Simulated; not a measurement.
SiC (wurtzite, 2H), pyramidal I {10-11} plane, cut in the gap of 0.50 Å between C and Si layers, slip along 1/3<11-20>. One fault in a tilted cell, atoms relaxed along the normal alone, height held. The relaxation kept the symmetry of its start, so a lower minimum of less symmetry isn't excluded. Γ-centred 9×5×2 mesh, Fermi-Dirac smearing of 0.05 eV. On the geometry relaxed with PBE (plane waves, PAW), PBE's highest fault energy of the shifts 1/6, 1/3, 1/2 and 2/3 is 8.06 J/m². No spin-orbit coupling.

Task: What does r2SCAN give on the same geometry, and which way does PBE differ? What does the single point cost against one with a GGA (PBEsol)?

Result: 8.62 J/m²: PBE lies below it by 6 %. The others differ from it by -7 % (LDA), -8 % (PBEsol). A single point costs roughly 2 times PBEsol's, part of it from the higher plane-wave cutoff (500 eV against 420 eV). r2SCAN is a yardstick, not the exact value, and runs at PBE's lattice, where the bulk stands at -7.5 GPa in LDA, -3.4 GPa in PBEsol, -3.5 GPa in r2SCAN.
